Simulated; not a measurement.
Calculation: PBE (plane waves to 420 eV, PAW).

Plane-averaged electrostatic potential energy along the normal, in eV from the Fermi level, for a constructed model of the (0001) surface of hcp Ru, a pseudomorphic layer of Mg in the other hollow (bottom of the slab: a bare face, its two planes held):

(z (Å), V (eV)): (3.84, 5.06); (4.13, 5.06); (4.43, 5.06); (4.72, 5.05); (5.02, 5.04); (5.31, 5.01); (5.61, 4.95); (5.90, 4.83); (6.20, 4.57); (6.49, 4.02); (6.79, 2.87); (7.08, 0.42); (7.38, -5.90); (7.67, -17.42); (7.97, -26.60); (8.26, -26.60); (8.56, -17.46); (8.85, -6.28); (9.15, -1.67); (9.44, -4.39); (9.74, -14.61); (10.03, -25.24); (10.33, -28.08); (10.62, -21.01); (10.92, -9.40); (11.21, -2.45); (11.51, -3.20); (11.80, -11.78); (12.10, -23.12); (12.39, -28.25); (12.69, -23.20); (12.98, -11.84); (13.28, -3.05); (13.57, -1.83); (13.87, -7.71); (14.16, -19.23); (14.46, -27.48); (14.75, -26.16); (15.05, -16.29); (15.34, -5.54); (15.64, -1.93); (15.93, -5.73); (16.23, -16.59); (16.52, -26.35); (16.82, -27.49); (17.11, -19.14); (17.41, -7.73); (17.70, -2.28); (18.00, -4.75); (18.29, -14.90); (18.59, -25.26); (18.88, -27.61); (19.18, -20.11); (19.47, -8.41); (19.77, -1.25); (20.06, -0.02); (20.36, -1.94); (20.65, -7.55); (20.95, -14.93); (21.24, -16.48); (21.54, -10.59); (21.83, -3.97); (22.13, -0.50); (22.42, 1.58); (22.72, 2.78); (23.01, 3.45); (23.31, 3.80); (23.60, 3.98); (23.90, 4.07); (24.19, 4.12); (24.49, 4.14); (24.78, 4.16); (25.08, 4.16); (25.37, 4.16)

Set-up: 7 atoms, 13.3 Å thick at the start with caps and adatoms (thin: gaps and levels are the slab's own); mesh 16x16x1; 0.1 eV smearing; dipole correction on; 2 atoms held, the rest relaxed; held to the start's symmetry, so lower structures may exist; no spin, no spin-orbit, no U. In PBE it lies 0.01 eV a 1x1 cell over the lowest computed structure of the same composition (a pseudomorphic layer of Mg in the host's stacking).

**Question.** The surface cell has an area of 6.41 Å². What dipole along the normal does the step between the two vacuum levels imply?

**Answer.** the top vacuum level lies 0.90 eV below the bottom one; p = −ε₀ A ΔV (ε₀ = 0.005526 e/(V·Å)) gives 0.03 e·Å a cell.
